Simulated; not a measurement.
This concerns the energy of the planar defects of cell A: its excess over the perfect crystal divided by two times its cross-section, so a mean of the two. Reaction: 44 Pt (fcc) → cell A.

Cell A: a periodic cell of Pt (fcc, Fm-3m) with two planar defects parallel to (311), composition Pt44, 26.2 Å² in cross-section and 26.7 Å long, its in-plane vectors held at the host's; spin state with PBE: run without spin, k-point mesh 13×4×2.
```
Pt
1.0
    2.80863     0.00000     0.00000
    0.00000     9.31517     0.00000
    0.00000     0.00000    26.68200
Pt
44
Direct
  0.00000   0.00293   0.02275
  0.00000   0.54394   0.11441
  0.00000   0.36353   0.25047
  0.00000   0.18284   0.38445
  0.00000   0.91008   0.34039
  0.00000   0.72777   0.47345
  0.50000   0.50293   0.02275
  0.50000   0.31716   0.16105
  0.50000   0.13647   0.29502
  0.50000   0.86353   0.25047
  0.50000   0.68284   0.38445
  0.50000   0.04394   0.11441
  0.50000   0.77223   0.07204
  0.50000   0.58992   0.20511
  0.50000   0.41008   0.34039
  0.50000   0.22777   0.47345
  0.50000   0.95606   0.43109
  0.00000   0.27223   0.07204
  0.00000   0.08992   0.20511
  0.00000   0.81716   0.16105
  0.00000   0.63647   0.29502
  0.00000   0.45606   0.43109
  0.00000   0.99707   0.52275
  0.00000   0.45606   0.61441
  0.00000   0.63647   0.75047
  0.00000   0.81716   0.88445
  0.00000   0.08992   0.84039
  0.00000   0.27223   0.97345
  0.50000   0.49707   0.52275
  0.50000   0.68284   0.66105
  0.50000   0.86353   0.79502
  0.50000   0.13647   0.75047
  0.50000   0.31716   0.88445
  0.50000   0.95606   0.61441
  0.50000   0.22777   0.57204
  0.50000   0.41008   0.70511
  0.50000   0.58992   0.84039
  0.50000   0.77223   0.97345
  0.50000   0.04394   0.93109
  0.00000   0.72777   0.57204
  0.00000   0.91008   0.70511
  0.00000   0.18284   0.66105
  0.00000   0.36353   0.79502
  0.00000   0.54394   0.93109
```

Reference: Pt (fcc, Fm-3m), 2 atoms in the cell, the relaxed perfect crystal repeated, atoms not moved again, k-point mesh 13×4×30 on the run's own vectors.

Plane-wave PAW calculations with the program, its default PAW set, cutoff 420 eV, 500 eV for r2SCAN. The structures are at rest with PBE, within the held lattices; other levels are single points on them. Neutral cells; Fermi-Dirac smearing of at most 0.10 eV in the solids, energies taken to zero width. The lattices are those relaxed with PBE, so at other levels the solids can be strained, which adds to the spread. Larger cells are relaxed from a start prepared with the learned potential CHGNet, on a coarser mesh till forces fall under 0.03 eV/Å, which some starts already meet. A dispersion term (D3(BJ), or D4 for r2SCAN) was computed beside these levels and is taken off wherever the name lacks it. The PAW files were made for PBE and serve at the other functionals too. Space groups of crystals are read within 0.01 Å. Nuclei at rest; no vibrational terms. The structures are the rest points that the relaxations reached, not proven lowest. The runs are scalar-relativistic, without spin-orbit coupling. Values are for these cell sizes. The meshes may leave some tens of mJ/m² unsettled. Cell A has symmetry Cmcm within 0.02 Å and got no random move, so less symmetric positions, which may lie lower, weren't tried. Values are rounded to 10 mJ/m².

Task: Give the value at the level PBE.

Result: 320 mJ/m², for 44 Pt (fcc) → cell A.

Task: List the value at the remaining levels and say how far they part.

Result: 
```json
[
 {"Level": "r2SCAN", "value (mJ/m²)": "360", "less PBE": "40"}
]
```

The levels shown span only 40 mJ/m², too little to tell them apart.
